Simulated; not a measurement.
**Convergence series on a (100) slab of Te2Mo (cut from a parent of space group no. 194; 18 atoms in the cell)**

```
CELL_PARAMETERS angstrom
      3.62520     0.00000     0.00000
      0.00000    14.89240     0.00000
      0.00000     0.00000    18.23450
ATOMIC_POSITIONS crystal
  Te 0.25000 0.62782 0.38710
  Te 0.25000 0.37218 0.27420
  Te 0.25000 0.12782 0.27420
  Te 0.25000 0.87218 0.38710
  Te 0.75000 0.62782 0.55645
  Te 0.75000 0.37218 0.44355
  Te 0.75000 0.12782 0.44355
  Te 0.75000 0.87218 0.55645
  Te 0.25000 0.62782 0.72579
  Te 0.25000 0.37218 0.61290
  Te 0.25000 0.12782 0.61290
  Te 0.25000 0.87218 0.72579
  Mo 0.25000 0.25000 0.38710
  Mo 0.25000 0.75000 0.27420
  Mo 0.75000 0.25000 0.55645
  Mo 0.75000 0.75000 0.44355
  Mo 0.25000 0.25000 0.72579
  Mo 0.25000 0.75000 0.61290
```

Method: PBE, PAW files (plane waves).

The starting cell comes from a database of computed structures (which also holds hypothetical and non-ambient phases and stackings), without a prior relaxation at this level. The slab is cut from that crystal, and its faces are unrelaxed. Its lattice was rescaled in the plane by a random factor within 2.5 % of one. Spin polarisation is off. In the base run, forces exceed 1 eV/Å. Without a gap this mesh is coarse (it stands for a supercell whose shortest in-plane vector is 15 Å).

Held fixed: basis.ecutwfc = 30.9 Ry; hamiltonian.xc = pbe; hamiltonian.pseudopotentials = {kind: paw} (the program's default PAW files); scf.occupations.method = cold; scf.occupations.width = 0.0073 Ry.

ΔF is the free energy per atom less that of the last row (18 5 1).

The series runs over kpoints.mp_grid.grid = 4 1 1; 5 2 1; 6 2 1; 7 2 1; 9 3 1; 10 3 1; 12 3 1; 14 4 1; 18 5 1.

Q: From which setting on does the largest force stay within 0.02 eV/Å of the last one?

A: From kpoints.mp_grid.grid = 9 3 1 on; the one before it is off by 0.022 eV/Å. The value it settles on is 2.804 eV/Å at this level of theory and with the other settings as held.

Q: From which setting on does the energy stay within 0.5 meV/atom of the last one?

A: From kpoints.mp_grid.grid = 12 3 1 on; the one before it is off by 3.3 meV/atom.

```tsv
kpoints.mp_grid.grid	ΔF (meV/atom)	largest force (eV/Å)	k-points	iterations
4 1 1	-2.9	2.898	3	15
5 2 1	14.2	2.764	6	15
6 2 1	6.6	2.813	8	15
7 2 1	-1.65	2.826	8	14
9 3 1	-0.13	2.810	10	13
10 3 1	3.3	2.804	12	13
12 3 1	0.15	2.804	14	15
14 4 1	-0.10	2.803	24	13
18 5 1	0.00	2.804	30	14
```

Left out of this page: 1 run of the series stopped by limits of time or memory.

Keys are those of the program.
